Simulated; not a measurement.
This concerns the formation energy of Ta2GeN (P6₃/mmc) from the elements. Reaction: Ge (diamond) + 2 Ta (bcc) + 1/2 N2 (gas) → Ta2GeN (P6₃/mmc). A negative value means that the right-hand side lies lower. The value is per atom of the solid.

Ta2GeN (P6₃/mmc), 8 atoms in the cell; this is a structure built by hand that this text hasn't matched to a measured one, k-point mesh 18×18×4 on the run's own vectors.
```
Ta2GeN
1.0
    3.26466     0.00000     0.00000
   -1.63233     2.82728     0.00000
    0.00000     0.00000    12.25362
Ge Ta N
2 4 2
Direct
  0.33333   0.66667   0.75000
  0.66667   0.33333   0.25000
  0.33333   0.66667   0.09166
  0.66667   0.33333   0.59166
  0.66667   0.33333   0.90834
  0.33333   0.66667   0.40834
  0.00000   0.00000   0.00000
  0.00000   0.00000   0.50000
```

Ge (diamond, Fd-3m), 2 atoms in the cell, k-point mesh 10×10×10 on the run's own vectors. Conventional cell: a = 5.7599 Å, b = 5.7599 Å, c = 5.7599 Å, α = 90.00°, β = 90.00°, γ = 90.00°.

Ta (bcc, Im-3m), 1 atom in the cell, k-point mesh 26×26×26 on the run's own vectors. Conventional cell: a = b = c = 3.3204 Å, α = β = γ = 90.00°.

An isolated N2 molecule (singlet) in a box of 11 × 11 × 13 Å.

Plane-wave PAW calculations with the program, its default PAW set, cutoff 500 eV. The structures are at rest with PBE; other levels are single points on them. Neutral cells; Fermi-Dirac smearing of at most 0.10 eV in the solids, energies taken to zero width. The lattices are those relaxed with PBE, so at other levels the solids can be strained. A dispersion term (D3(BJ), or D4 for r2SCAN) was computed beside these levels and is taken off wherever the name lacks it. Nuclei at rest; no vibrational terms. No structure search was made; lower ones may exist. Spin-orbit coupling is left out.

Task: Estimate the value that r2SCAN returns for this input.

Result: -0.58 eV/atom, for Ge (diamond) + 2 Ta (bcc) + 1/2 N2 (gas) → Ta2GeN (P6₃/mmc).
